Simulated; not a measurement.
Consider Li2MgBr4 (space group Cmmm, No. 65; a cell from a computed database, its experimental status unchecked).

```xyz
7
Lattice="3.8534 -5.4457 0.0000 3.8534 5.4457 0.0000 0.0000 0.0000 3.8229" Properties=species:S:1:pos:R:3 pbc="T T T"
Li     1.9267     2.7229     1.9115
Li     1.9267    -2.7229     1.9115
Mg     0.0000     0.0000     0.0000
Br     1.8571     0.0000     1.9115
Br     5.8498     0.0000     1.9115
Br     3.8534    -2.7897     0.0000
Br     3.8534     2.7897     0.0000
```

Cartesian axes are those of the cell as printed.

Computed with Kohn–Sham DFT with the PBEsol functional, run with PAW and 420 eV plane waves, spin-orbit coupling left out.

Base values:

* **Band gap**: 4.52 eV

Now apply this change: the cell is compressed by 1.00 % along z with no lateral relaxation, atoms relaxed at fixed cell.

Q: What happens to the stress?

A: The stress (xx, yy, zz, yz, xz, xy; compression positive) amounts to (0.11, 0.14, 0.57, 0.00, 0.00, 0.00) GPa.

Q: What does the calculation give for the energy relative to the base after the change?

A: The energy increases by 0.4 meV/atom.

Q: Predict the new band gap.

A: The band gap goes up by 0.016 eV (4.52 eV → 4.53 eV).

The cells carry an imposed strain or load. Whether these cells are dynamically stable was not tested.
